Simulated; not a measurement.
PdTe2 (P-3m1, No. 164, 3 atoms in the cell; start mp-782)

Method: PBE-D3(BJ) (plane waves, PAW).

Cell: relaxed at this level.

For PdTe2 (P-3m1, No. 164, 3 atoms in the cell; start mp-782), the layer repeat distance comes out as 5.039 Å.

Note: the relaxation could not lower the start's symmetry, so the cell can be a saddle point above a distorted one.

Spin–orbit coupling is not included.

A start named mp-… is a Materials Project structure, which need not be a measured phase.
